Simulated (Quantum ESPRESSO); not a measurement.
One base run on ZnS (P6_3mc, 20 atoms in the cell) and variants with one to three settings moved

```xyz
20
Lattice="3.7563 0.0000 0.0000 -1.8782 3.2531 0.0000 0.0000 0.0000 30.7251" Properties=species:S:1:pos:R:3 pbc="T T T"
Zn     1.8782     1.0843     6.1450
Zn     0.0000     2.1687    21.5076
Zn     0.0000     0.0000    24.5801
Zn     0.0000     0.0000     9.2175
Zn     1.8782     1.0843    27.6526
Zn     0.0000     2.1687    12.2900
Zn     0.0000     2.1687     3.0756
Zn     1.8782     1.0843    18.4381
Zn     0.0000     0.0000     0.0031
Zn     0.0000     0.0000    15.3656
S      1.8782     1.0843     8.4463
S      0.0000     2.1687    23.8089
S      0.0000     0.0000     2.3044
S      0.0000     0.0000    17.6669
S      1.8782     1.0843    20.7394
S      0.0000     2.1687     5.3769
S      0.0000     0.0000    26.8814
S      0.0000     0.0000    11.5188
S      0.0000     2.1687    14.5975
S      1.8782     1.0843    29.9600
```

Base run A: PBE, PSlibrary PAW (PBE) pseudopotentials in Quantum ESPRESSO, self-consistent single point.

Its settings: ecutwfc = 50 Ry; ecutrho = 300 Ry; occupations = smearing; smearing = fermi-dirac; degauss = 0.00147 Ry; potentials = {Zn: Zn.pbe-dn-kjpaw_psl.1.0.0.UPF, S: S.pbe-n-kjpaw_psl.1.0.0.UPF}; K_POINTS = automatic 5 5 1 0 0 0; conv_thr = 1e-09 Ry; mixing_beta = 0.7.

The starting cell comes from a database of computed structures (which also holds hypothetical and non-ambient phases and stackings), without a prior relaxation at this level. Its lattice was rescaled by a random factor within 2.5 % of one. In the base run, with a pressure of about 5 GPa the cell is away from its equilibrium volume at this level.

ΔF is the free energy per atom less that of run A. A dash stands where there is no value to compare (another energy zero or no entropy term, no result, no spin, no clean gap, or a mesh too coarse for one). Absolute energies have different zeros for different potentials, functionals, Hubbard and dispersion terms and are not compared across them.

Run A gave: pressure (GPa) 4.98; largest force (eV/Å) 0.026; gap on the mesh (eV) 2.324; k-points 5; valence electrons 180.

Runs:
- B: HUBBARD: default → ortho-atomic; U Zn-3d 1 eV [PBE+U]
- C: nbnd: default → 91
- D: lattice scaled by 1.03
- E: K_POINTS: automatic 5 5 1 0 0 0 → automatic 8 8 1 0 0 0
- F: conv_thr: 1e-09 Ry → 7.3e-06 Ry
- G: input_dft: default → blyp [BLYP]
- H: smearing: fermi-dirac → marzari-vanderbilt; degauss: 0.00147 Ry → 0.02205 Ry
- I: input_dft: default → vdw-df2-b86r [rev-vdW-DF2]
- J: ecutwfc: 50 Ry → 85 Ry; ecutrho: 300 Ry → default; pseudopotentials: {Zn: Zn.pbe-dn-kjpaw_psl.1.0.0.UPF, S: S.pbe-n-kjpaw_psl.1.0.0.UPF} → {Zn: Zn.upf, S: S.upf} [PseudoDojo stringent norm-conserving (PBE)]

Q: What does run E change against A?

A: The free energy goes down by 3.1 meV/atom, the pressure moves little (4.98 to 4.93 GPa), the largest force goes from 0.026 to 0.021 eV/Å and the gap on the mesh hardly changes (2.324 to 2.326 eV).

Q: What does run J change against A?

A: The pressure goes from 4.98 to 5.86 GPa, the largest force stays at 0.026 eV/Å and the gap on the mesh goes from 2.324 to 2.342 eV. The cutoff and the potentials change together, and a finite cutoff leaves a Pulay stress, so the pressure shift can't be put down to the potentials alone.

| run | ΔF (meV/atom) | pressure (GPa) | largest force (eV/Å) | gap on the mesh (eV) | k-points | valence electrons |
|---|---|---|---|---|---|---|
| A | 0.00 | 4.98 | 0.026 | 2.324 | 5 | 180 |
| B | – | 5.23 | 0.026 | 2.372 | 5 | 180 |
| C | 0.00 | 4.98 | 0.026 | 2.324 | 5 | 180 |
| D | -22.5 | -1.94 | 0.017 | 1.935 | 5 | 180 |
| E | -3.1 | 4.93 | 0.021 | 2.326 | 10 | 180 |
| F | 0.00 | 4.84 | 0.050 | 2.323 | 5 | 180 |
| G | – | 9.25 | 0.028 | 2.328 | 5 | 180 |
| H | 0.00 | 4.98 | 0.026 | 2.324 | 5 | 180 |
| I | – | 3.07 | 0.028 | 2.193 | 5 | 180 |
| J | – | 5.86 | 0.026 | 2.342 | 5 | 260 |
